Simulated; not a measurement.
Starting geometry of a relaxation of a model of amorphous silicon oxynitride (Si45O18N48), as a machine-learned potential (CHGNet) left it. It is a model cell: composition and starting density were chosen by hand, and all elements were melted together.

```xyz
111
Lattice="11.2354 0.0000 0.0000 0.0000 11.2354 0.0000 0.0000 0.0000 11.2354" Properties=species:S:1:pos:R:3 pbc="T T T"
Si     5.6896     9.6741     1.3602
Si    10.0237     9.2442     0.7473
Si     7.8445     9.7928     6.7298
Si    10.2666     0.4120     4.4238
Si     5.8334    10.1045     9.1172
Si     8.8572     3.7874     0.1425
Si    11.1206     5.4121     8.3570
Si     4.2886     0.9089     8.7237
Si     3.5351     0.0733     0.0936
Si     2.5254     7.7482     3.5670
Si     1.4225     1.8582     2.7672
Si     8.6930     5.6952     8.9638
Si     6.2544     4.9938     1.2116
Si     5.1431     3.5561     8.1287
Si     2.8016     2.0982     6.7265
Si     6.2530     7.7100     8.1564
Si     8.4057     7.3964     4.9090
Si    10.1691     9.4276     6.3179
Si     3.8059     6.7877     6.2452
Si     8.2266     3.3145     8.4854
Si     6.9890     2.5971     1.1935
Si     3.5740    10.6492     3.1006
Si     1.0911     4.1916     0.5708
Si    10.7728     8.6266     3.5898
Si     6.7725     5.5399     6.7022
Si     4.1697     2.9572    10.9792
Si    11.2127     2.5566     5.3952
Si     9.7332     5.0055     6.0657
Si     0.8947     7.3315     6.0213
Si     8.3129     0.6723    10.3871
Si    10.5654     6.2191    11.1995
Si     2.3373     6.9758     0.5812
Si     1.8914     9.0888     7.3745
Si     1.6949     4.7073     6.8436
Si     8.0384    11.2123     2.0932
Si     3.8667     5.6058     3.0399
Si     2.9845     5.1581     9.6745
Si     4.0724    10.9458     6.0369
Si     1.2896     9.6271    10.5546
Si     4.3002     4.2209     5.4024
Si     9.8781     0.8431     7.6728
Si     5.0987     7.2633    10.8647
Si     5.7747     6.4776     4.1544
Si     1.5239     0.3075     9.0921
Si     6.3383     9.6310     4.2269
O     10.9049     9.5008    10.5865
O      3.1622     1.0313     5.5527
O      5.2060     8.1649     1.0208
O      3.6818     4.1503     3.8131
O      2.7833     9.9582     6.3256
O      7.0573    11.0221     9.8333
O      2.5930     0.7342     2.9747
O      6.9039     1.2536     2.1102
O      4.3296     4.8783     8.7593
O      9.7250     7.5254     0.5306
O      2.6712     9.3010     3.2057
O     10.3209     3.8966     5.0281
O      0.0398     0.7937     8.5753
O      2.0342     8.5513     0.2854
O      6.1694     6.0441    11.1833
O      7.2130    10.4594     5.3402
O      9.0534     0.4498     3.3054
O      3.7035     1.6240     0.5044
N      2.6353     1.3325     8.2764
N      3.0916     5.2371     6.1017
N      6.7072     7.8838     4.4026
N     10.6685    10.0343     4.7755
N     10.1565     1.3729     6.0281
N      2.4133     7.4948     6.9290
N      1.0076     7.6170     4.3368
N      5.8040     5.0744     5.2329
N      4.7419    10.4328     4.4284
N      5.3541     6.8637     6.9691
N      3.9895     6.9922     4.3944
N      8.2879     5.7941     5.6760
N      1.0058     5.9597     0.3316
N      9.2916    10.5228     7.3509
N      8.7465     1.6487     8.7478
N      4.2646    10.5767     1.5091
N      2.7724     6.6332     2.2260
N     10.2425     6.3963     9.4327
N     10.9104     9.4185     2.1276
N      3.5081     6.5621    10.6163
N      6.7862     3.8591     7.5935
N      9.5923     4.4441     7.7587
N      8.2683     2.1153     0.0913
N      7.7707     4.1748     1.4815
N      1.7851     9.8080     8.8917
N      4.4498    10.9049     9.9319
N      5.5383     8.3115     9.6107
N      2.6862     3.9249    10.8267
N      0.2748     8.6248     6.9355
N      5.0080     0.0406     7.4422
N      6.6859     9.3170     7.8028
N      0.1481     5.7680     6.5658
N      9.5854     7.4685     3.7821
N     10.4379     4.4419     0.2625
N      1.8290     0.0139    10.8681
N      8.2199     4.3438     9.8755
N      7.4543     6.4897     8.1868
N      6.8641     9.9538     2.5767
N      1.3777     3.0662     6.3358
N      0.2681     1.5879     3.9857
N      8.7759     8.4439     6.2122
N      5.5132     5.7721     2.5799
N      1.2960     3.1606     1.8262
N      8.8000    10.6837     0.5740
N      4.2888     3.0288     6.6783
N      4.8781     2.4246     9.4061
N      5.4986     3.4626     0.7497
N      1.5548     5.0215     8.5734
```

Calculation: PBE, scalar-relativistic without spin-orbit coupling (plane waves to 420 eV, PAW). Sampling: the zone centre alone; Fermi-Dirac width 0.02 eV; no spin polarisation. The cell may change its volume and shape.

Cut-offs for bonds: Si-Si 2.60 Å, Si-O 1.94 Å, Si-N 2.12 Å, O-O 1.58 Å, O-N 1.64 Å, N-N 1.70 Å. Two cations that share two anions don't count as bonded, nor two that share one unless they lie closer than Si-Si 2.38 Å.

**Question.** What does the relaxation do?

**Answer.** The energy falls by 15 meV/atom in 8 steps, and the largest force component goes from 1.11 to 0.016 eV/Å. The calculation finished and met its thresholds. The volume changes by -0.3 %, to 1414.6 Å³ (the energy change holds a step of up to some meV/atom where a fresh plane-wave basis is taken at the new cell). Stress components of up to 0.1 GPa stay. Mean coordination at one set of cut-offs (metal atoms count anions alone where O, N, F or Cl are present): Si 3.98 to 4.00, O 2.00 to 2.00, N 2.98 to 3.00. A later run seeded with moments lost them.

**Question.** Which 12 atoms move most, and how (Å, apart from the cell's own change and a common shift)?

**Answer.** 
```
atom     dx     dy     dz
----  -----  -----  -----
N96    0.08  -0.11   0.14
O50    0.12  -0.06   0.13
O48    0.13   0.06  -0.11
Si1   -0.06  -0.05   0.15
O53   -0.07  -0.04  -0.14
O51    0.00   0.03  -0.15
Si5   -0.05   0.01  -0.12
N82   -0.08  -0.09   0.03
N106   0.07   0.05   0.09
N93    0.03  -0.02   0.12
Si8    0.04   0.04   0.09
O57   -0.09   0.01  -0.04
```
